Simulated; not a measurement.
**RuAl: energy against volume**

RuAl (CsCl type, Pm-3m, 12.895 Å³/atom at rest, cube axes along x, y and z) under an equal strain ε along all three axes. LDA in a plane-wave DFT program (PAW, default set), 420 eV, 19×19×19 Γ-centred mesh, Fermi-Dirac smearing 0.10 eV; ions are relaxed within the symmetry of each cell.

Here V stands for volume and E for E less E0.

| volume (Å³/atom) | E less E0 (meV/atom) | pressure (GPa) |
|---|---|---|
| 11.769 | ? | ? |
| 12.137 | 34.88 | 15.98 |
| 12.324 | 19.10 | 11.57 |
| 12.512 | 8.17 | 7.44 |
| 12.703 | 1.89 | 3.59 |
| 12.895 | 0.00 | 0.00 |
| 13.090 | 2.30 | -3.34 |
| 13.286 | 8.58 | -6.46 |
| 13.484 | 18.64 | -9.35 |
| 13.685 | 32.29 | -12.04 |

### Question
Fit E against V with the third-order Birch-Murnaghan form, a cubic in V^(-2/3), and predict the withheld value at V = 11.769.

### Answer
With u = V^(-2/3) - 0.182, the rows have u = 0.007347, 0.005427, 0.003545, 0.001680, -0.000148, -0.001958, -0.003733, -0.005483, -0.007215. Least squares gives E = -0.003 + 55.57·u + 633515·u² + 728042·u³. Residuals (row less fit): -0.010, 0.027, -0.018, 0.008, -0.003, -0.011, 0.000, 0.022, -0.011; standard error 0.020 (degrees of freedom: 5). Its minimum lies at u = -0.000044, so V0 = (0.181956)^(-3/2) = 12.88. There d²E/du² = 1267000, so B0 = (4/9) × 12.88^(-7/3) × 1267000 × 0.160218 = 232 GPa (the last factor turns the table's units into GPa). At the withheld row, u = 0.011274, so E = -0.003 + 55.57 × 0.011274 + 633515 × 0.011274² + 728042 × 0.011274³ = 82.188 meV/atom. The calculation gives 82.06 meV/atom, 0.128 meV/atom below the prediction (0.2 % of the range of E in the table). The row lies outside the fitted rows, so this is an extrapolation. From the scatter of the fitted rows alone, a prediction at this place has a standard error of 0.095 meV/atom, so the miss is 1.3 times that.

In a metal these values are sensitive to mesh and smearing; energies are taken to zero smearing, stresses follow the free energy. Other structures, which can take over under pressure, weren't tried. Rows are the converged runs of the series near zero and its far end; series whose fitted rows scatter by over a few per cent of the range, as at a crossing or softening among them, aren't shown in this form.
